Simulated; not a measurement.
The starting structures come from a database of crystals and need not be the phases stable at ambient conditions.

Consider the following.

```xyz
5
Lattice="5.6965 0.0000 0.0000 -2.8483 4.9333 0.0000 2.8483 1.6444 2.3356" Properties=species:S:1:pos:R:3 pbc="T T T"
Ba     2.8483     4.9333     0.0010
Ti     5.6965     3.2889     1.2612
O      5.6965     1.6748     2.2366
O      1.3978     4.0959     2.2366
O      4.2987     4.0959     2.2366
```

Space group of this cell: R3m. The cell is taken as given; by r2SCAN its mean pressure is -1.8 GPa.

Method: r2SCAN (plane waves, PAW).

The current runs along the normal of the first two printed vectors; no spin-orbit coupling. Scaled by the factor s: all lengths (ions clamped). The meshes follow the cell: 14×14×14 and 6×6 across at s = 0.98, 12×12×12 and 6×6 across at s = 1.00, 12×12×12 and 6×6 across at s = 1.02.

```csv
s,mean pressure (GPa),band gap (eV)
0.98,9.7,2.94
1.00,-1.8,2.75
1.02,-10.4,?
```

### Question
Take the slope of the band gap against ln s from the two given rows, extrapolate to s = 1.02, and say what the run there gives.

### Answer
Slope = (2.94 − 2.75) / ln 0.98 = -9.40 eV. The line gives 2.75 + (-9.40) × ln 1.02 = 2.56 eV. The run gives 2.57 eV, which is on the line within the rounding of the gaps.
